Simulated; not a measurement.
Nb, response to strain

Consider Nb in the bcc (W type) structure (space group Im-3m, No. 229; a = 3.311 Å; relaxed with 0.1 eV smearing). Axes: x, y, z lie along the cube axes.

Strains are applied to the cell and any free atomic positions relax; under biaxial strain the out-of-plane vector relaxes too.

Computed with PBE, no spin-orbit coupling.

Candidates:
(a) biaxial strain −0.50 %, plane normal [001], relaxed out of plane
(b) biaxial strain −2.00 %, plane normal [001], relaxed out of plane
(c) biaxial strain +1.00 %, plane normal [001], relaxed out of plane
(d) biaxial strain +2.00 %, plane normal [001], relaxed out of plane

Notes on the quantities. energy relative to the base: free energy F.

Q: Order them by energy relative to the base, highest first.

A: (b) biaxial strain −2.00 %, plane normal [001], relaxed out of plane (+11 meV/atom), (d) biaxial strain +2.00 %, plane normal [001], relaxed out of plane (+9.5 meV/atom), (c) biaxial strain +1.00 %, plane normal [001], relaxed out of plane (+2.5 meV/atom), (a) biaxial strain −0.50 %, plane normal [001], relaxed out of plane (+0.7 meV/atom)

Stability against distortions was not tested. All final runs are without spin polarisation.
